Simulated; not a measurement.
Base system: InPd in the CsCl type structure (space group Pm-3m, No. 221; a = 3.306 Å; relaxed with 0.1 eV smearing). Axes: x, y, z lie along the cube axes.

Level of theory: PBE (PAW; 420 eV plane waves; scalar-relativistic without spin-orbit coupling).

The change: uniaxial strain ε_zz = +2.50 %, all other strain components held at zero; the atoms relax in the strained cell.

Task: Predict the new energy relative to the base and stress.

Result: The energy increases by 4.2 meV/atom; the stress (xx, yy, zz, yz, xz, xy; compression positive) comes out as (-2.3, -2.3, -2.9, 0.0, 0.0, 0.0) GPa.

Stability against distortions was not tested. All final runs are without spin polarisation.
